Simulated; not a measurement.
HgTe: alloy series

Base system: HgTe in the zinc blende structure (space group F-43m, No. 216; a = 6.510 Å).

The other end (x = 1) is HgSb in the zinc blende structure (space group F-43m, No. 216; a hypothetical phase, not in the database extracts checked): 32.75 Å³/atom, gap zero; this end may not be an ambient phase.

Sb replaces a fraction x of Te; each row is one arrangement (x, atoms in the cell, starting space group or random), fully relaxed.

All numbers come from PBEsol (PAW; 420 eV plane waves; scalar-relativistic without spin-orbit coupling), earlier PAW set.

```json
[
 {"Sb fraction x": "0", "volume per atom (Å³/atom)": "34.485"},
 {"Sb fraction x": "0.25 (Amm2, 8 atoms)", "volume per atom (Å³/atom)": "33.973"},
 {"Sb fraction x": "0.5 (P-4m2, 4 atoms)", "volume per atom (Å³/atom)": "33.407"},
 {"Sb fraction x": "0.5 (P-4m2, 8 atoms)", "volume per atom (Å³/atom)": "33.504"},
 {"Sb fraction x": "0.5 (Pmn2_1, 8 atoms)", "volume per atom (Å³/atom)": "33.502"},
 {"Sb fraction x": "0.75 (P-43m, 8 atoms)", "volume per atom (Å³/atom)": "?"},
 {"Sb fraction x": "1", "volume per atom (Å³/atom)": "32.746"}
]
```

Task: Fit V(x) = (1 − x) V(0) + x V(1) − b x(1 − x) with the ends held (b = 0 is Vegard's rule) to the rows shown and predict the withheld row.

Result: Least squares on the printed values gives b = 0.55 Å³/atom, against 33.181 Å³/atom from the straight line alone (largest residual 0.071 Å³/atom); this predicts 33.077 Å³/atom, and the run gives 33.195 Å³/atom, 0.118 higher.

These are small ordered cells, not random alloys; other orderings at the same x differ. With Hg and Te present, leaving out spin-orbit coupling can change the band edges. No phonon test of stability was made. All final runs are without spin polarisation. An odd electron count without spin: Hg4SbTe3, HgSb, Hg2SbTe and Hg4Sb3Te. A zero or small gap of HgTe can be the functional's error rather than a property of the material.
